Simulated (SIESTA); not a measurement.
## Short convergence ladders for ZrC (I4mm, 2 atoms in the cell)

```
CELL_PARAMETERS angstrom
      0.00000     2.35705     2.35705
      2.35705     0.00000     2.35705
      2.35705     2.35705     0.00000
ATOMIC_POSITIONS crystal
  Zr 0.01061 0.01061 0.98939
  C  0.50000 0.50000 0.50000
```

Base method: SIESTA with GGA PBE, numerical atomic orbitals TZP, PseudoDojo PBE standard norm-conserving potentials (rewritten from UPF to PSML).

Base settings: XC.functional = GGA; XC.authors = PBE; potentials = PseudoDojo PBE standard; PAO.BasisSize = TZP; PAO.EnergyShift = 0.01 Ry; MeshCutoff = 300 Ry; kgrid.MonkhorstPack = 6 6 6; OccupationFunction = FD; ElectronicTemperature = 0.1 eV; MaxSCFIterations = 150.

Core times come from one kind of shared machine, to one figure; runs under 30 s give none.

**The k-point mesh**

Only quantities that move along the ladder and can be compared are tabulated.

```csv
kgrid.MonkhorstPack,free energy less the last step's (meV/atom),pressure (GPa),largest difference of a force vector from the last step's (eV/Å),core time / last (rough)
2 2 2,621.05,6.62,0.067,–
3 3 3,84.99,-0.63,0.080,–
4 4 4,17.80,-2.21,0.039,–
6 6 6,4.01,-1.57,0.036,0.2
7 7 7,1.92,-1.60,0.009,–
9 9 9,1.11,-1.61,0.001,0.4
11 11 11,0.48,-1.58,0.006,0.3
13 13 13,0.00,-1.60,0.000,1
```

Coarsest kgrid.MonkhorstPack that holds the forces within 0.02 eV/Å of the last step, with all finer ones: 7 7 7; the step before is off by 0.036 eV/Å.

Coarsest kgrid.MonkhorstPack that holds the free energy within 5 meV/atom of the last step, with all finer ones: 6 6 6, at about 0.2 of the last step's time; the step before is off by 18 meV/atom.

Coarsest kgrid.MonkhorstPack that holds the pressure within 0.05 GPa of the last step, with all finer ones: 6 6 6, at about 0.2 of the last step's time; the step before is off by 0.61 GPa.

**The k-point mesh at a smearing width of 0.05 eV**

In this ladder: ElectronicTemperature = 0.05 eV.

Only quantities that move along the ladder and can be compared are tabulated.

```tsv
kgrid.MonkhorstPack	free energy less the last step's (meV/atom)	pressure (GPa)	largest difference of a force vector from the last step's (eV/Å)	core time / last (rough)
4 4 4	19.04	-2.44	0.095	–
6 6 6	4.18	-1.59	0.047	0.05
9 9 9	1.23	-1.67	0.004	0.07
11 11 11	0.89	-1.59	0.013	0.2
16 16 16	0.20	-1.63	0.003	0.3
23 23 23	0.00	-1.62	0.000	1
```

Coarsest kgrid.MonkhorstPack that holds the pressure within 0.5 GPa of the last step, with all finer ones: 6 6 6, at about 0.05 of the last step's time; the step before is off by 0.82 GPa.

Coarsest kgrid.MonkhorstPack that holds the free energy within 5 meV/atom of the last step, with all finer ones: 6 6 6, at about 0.05 of the last step's time; the step before is off by 19 meV/atom.

Coarsest kgrid.MonkhorstPack that holds the forces within 0.02 eV/Å of the last step, with all finer ones: 9 9 9, at about 0.07 of the last step's time; the step before is off by 0.047 eV/Å.

**The width of Gaussian smearing**

In this ladder: kgrid.MonkhorstPack = 10 10 10; OccupationFunction = MP; OccupationMPOrder = 0.

Narrow widths need finer meshes than wide ones, so the last steps can hold mesh noise.

Only quantities that move along the ladder and can be compared are tabulated; pressure and forces are left out, as mesh noise rules them at narrow widths.

| ElectronicTemperature | free energy less the last step's (meV/atom) |
|---|---|
| 1 eV | -47.68 |
| 0.5 eV | -10.49 |
| 0.3 eV | -3.49 |
| 0.1 eV | 0.00 |

Widest ElectronicTemperature that holds the free energy within 5 meV/atom: not settled: the last two steps still differ by 3.5 meV/atom, over half the tolerance, so the ladder does not show it.

On the base run: the starting cell has typed, rounded lattice constants, without a prior relaxation at this level. Its lattice was rescaled by up to half a per cent. One atom was moved a little off its site on purpose. Values carry the incompleteness of an atom-centred basis.

Left out of this page: 2 runs of the series outside the window shown, repeating another row's setting, or not comparable.
